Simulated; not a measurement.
## A computed series for Au: response to strain

Start from Au in the fcc (Cu type) structure (space group Fm-3m, No. 225; a = 4.1579 Å; relaxed with 0.1 eV smearing). Axes: x, y, z lie along the cube axes.

Strains are applied to the cell and any free atomic positions relax; under biaxial strain the out-of-plane vector relaxes too.

All numbers come from PBE/PAW, scalar-relativistic without spin-orbit coupling.

```csv
"biaxial strain, plane normal [001], relaxed out of plane (%)",out-of-plane strain (%)
0,0.00
0.5,-0.88
1,-1.77
1.5,?
2,-3.49
2.5,-4.35
3,-5.20
```

Question: Fit ε⊥ = −νε + γε² (strains in %) to the rows shown and predict the withheld row.

Answer: Least squares on the printed values gives ν = 1.78 (the biaxial Poisson response) and γ = 0.015 (largest residual 0.01 %); this predicts -2.63 %, and the run gives -2.63 %, in agreement.

Stability against distortions was not tested.
